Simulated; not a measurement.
K3Sb: transverse stress against strain

K3Sb (P6_3/mmc, 41.814 Å³/atom and stress up to 0.01 GPa in the relaxed cell, c along z) under a strain ε along c (axis z), the other axes held. PBEsol in a plane-wave DFT program (PAW, default set), 420 eV, 9×9×5 Γ-centred mesh, Fermi-Dirac smearing 0.05 eV; ions are relaxed, or left where forces stay under 0.02 eV/Å, within the symmetry of each cell. Stress is positive for a compressed cell.

Here s stands for strain and y for stress xx.

| strain (%) | stress xx (GPa) |
|---|---|
| -1.50 | 0.06 |
| -0.75 | 0.03 |
| 0.00 | 0.00 |
| 0.75 | -0.03 |
| 1.50 | -0.05 |
| 3.00 | ? |

Taking a straight line for y over the 5 complete rows: Means: s 0, y 0.002. About the means, the sum of products is -0.21000 and the sum of squares of s is 5.6250; the slope is their ratio. Least squares gives y = 0.002 - 0.0373·s. Residuals (row less fit): 0.002, 0.000, -0.002, -0.004, 0.004; standard error 0.004 (degrees of freedom: 3). The slope gives the elastic constant C13 = 3.7 ± 0.2 GPa (± standard error of the fit, which holds the terms cut off).

Q: Predict the withheld y at s = 3.00 from the fit, and compare with the calculation.

A: y = 0.002 - 0.0373 × 3.00 = -0.110 GPa. The calculation gives -0.11 GPa, which the fit meets to the printed digits. The row lies outside the fitted rows, so this is an extrapolation. The scatter of the fitted rows lies at the last printed digit.

The start is a measured cell from the literature; how it stands against other phases or cation orders wasn't checked. Spin-orbit coupling is left out, which can shift these values for the heavy elements here. Rows are the converged runs of the series near zero and its far end; series whose fitted rows scatter by over a few per cent of the range, as at a crossing or softening among them, aren't shown in this form, nor equations of state whose B0' disagrees with the runs' pressures. Most that stay on the fit to the last digits aren't either.
